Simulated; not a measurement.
The complex Ru vacancy + Hf on the Ru site in hcp Ru (the Ru site; Ru 2.72 Å away) and its isolated parts, neutral cells.

Method: PBE, PAW (plane waves to 420 eV). Set-up: 48-site cell; 4×4×4 shifted k-points; no spin–orbit coupling; finite-size errors of tenths of an eV; the relaxation kept the symmetry of the starting site; flagged in the runs: for some of the defects a host that isn't quite at rest in this cell.

```tsv
defect	charge	E_f, elements as references (eV)
Ru vacancy	0	2.78
Hf on the Ru site	0	-0.40
```

Is the complex bound, and by how much?

The complex has E_f = 1.93 eV: 2.78 + -0.40 − (1.93) = 0.45 eV, bound.
